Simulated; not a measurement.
A computed series for ZnCu2GeS4: carrier doping

Take ZnCu2GeS4 (space group I-4, No. 82; a = 5.360 Å, c = 10.650 Å) as the base.

Carriers are added at fixed cell with a uniform background; the Fermi–Dirac width is that of 300 K.

Calculations: DFT with PBE, PAW potentials and a 420 eV plane-wave cutoff, scalar-relativistic without spin-orbit coupling.

| change | gap between the host's bands | largest internal atomic displacement |
|---|---|---|
| undoped | 0.47 eV | – |
| electrons 7.0×10^21 cm⁻³ | zero | 0.132 Å |
| holes 7.0×10^21 cm⁻³ | 0.73 eV | 0.021 Å |
| holes 1.0×10^22 cm⁻³ | 0.83 eV | 0.029 Å |

Charged cell with a jellium background: band edges are those of the host's band count, energies are not comparable with the neutral cell, and many-body gap narrowing is missing. No phonon test of stability was made. All final runs are without spin polarisation.
